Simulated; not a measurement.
GaP held on (001) GaAs takes an in-plane strain of +4.38 % and relaxes by -3.78 % along the normal; a/√2 of the free crystal is 3.894 Å.

Level of theory: PBE (plane waves to 420 eV, PAW). Scalar-relativistic, without spin–orbit coupling. Its k-point mesh 8×8×6, Fermi–Dirac width 0.01 eV.

Find the Poisson ratio that this response implies and the critical thickness by Matthews and Blakeslee for 60° dislocations in a single layer, h = b (1 − ν/4) [ln(h/b) + 1] / [4π f (1 + ν)].

ε⊥/ε∥ = −2ν/(1 − ν) gives ν = 0.30 (an average over this finite strain, with about 0.1 % of mesh error in the strains). With b = a/√2 = 3.89 Å and f = 0.0438, iteration ends at h ≈ 10 Å. The formula is an equilibrium bound; grown layers often stay strained beyond it.
